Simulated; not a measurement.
**A computed series for Li: response to strain**

Take Li in the bcc (W type) structure (space group Im-3m, No. 229; relaxed with 0.1 eV smearing) as the base.

```
Li
1.0
   -1.71714     1.71714     1.71714
    1.71714    -1.71714     1.71714
    1.71714     1.71714    -1.71714
Li
1
Direct
  0.00000   0.00000   0.00000
```

Cartesian axes are those of the cell as printed.

Strains are applied to the cell and any free atomic positions relax.

All numbers come from PBEsol/PAW, no spin-orbit coupling.

Notes on the quantities. energy relative to the base: free energy F.

```
case                         shortest interatomic distance  energy relative to the base
---------------------------  -----------------------------  ---------------------------
base                                               2.974 Å                   0 meV/atom
tensor shear ε_xy = +1.71 %                     (withheld)                   (withheld)
tensor shear ε_xy = +0.57 %                     (withheld)                +0.1 meV/atom
tensor shear ε_xy = +0.29 %                        2.968 Å                 0.0 meV/atom
tensor shear ε_xy = +1.14 %                        2.952 Å                +0.4 meV/atom
tensor shear ε_xy = +0.86 %                        2.957 Å                +0.2 meV/atom
tensor shear ε_xy = +2.00 %                        2.935 Å                   (withheld)
tensor shear ε_xy = +1.43 %                        2.946 Å                +0.6 meV/atom
```

**Question.** Some entries are withheld; estimate them.

**Answer.** 
- tensor shear ε_xy = +1.71 %, shortest interatomic distance: 2.940 Å
- tensor shear ε_xy = +1.71 %, energy relative to the base: +0.8 meV/atom
- tensor shear ε_xy = +0.57 %, shortest interatomic distance: 2.963 Å
- tensor shear ε_xy = +2.00 %, energy relative to the base: +1.1 meV/atom

Stability against distortions was not tested.
